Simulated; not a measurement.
Structures of equal composition on the (110) surface of bcc Mo: a layer of Ni in place of the second plane; a layer of Ni in place of the third plane. The slabs share one bottom face, and each structure is named by its start. These are constructed structures in small cells; real faces may alloy, dewet or reconstruct in larger ones, and not all known structures of the face are among them. Slabs of about 11 Å, Fermi-Dirac smearing of 0.1 eV. Bottom of the slabs: a bare face, its two planes held. Relaxed from the named starts with such symmetry as they have, on meshes of like density; energies extrapolated to zero smearing; spin only where a row says so; no spin-orbit coupling, no U. Brackets mark spin-polarised runs, whose order is one that fits the cell.

These are PBE (plane waves to 420 eV, PAW) values and carry that method's errors.

Problem. Order them by energy per 1x1 cell (lowest first) at the level PBE.

Solution. a layer of Ni in place of the third plane (0.000 eV [spin start, no net moment]), a layer of Ni in place of the second plane (0.193 eV [spin start, no net moment])
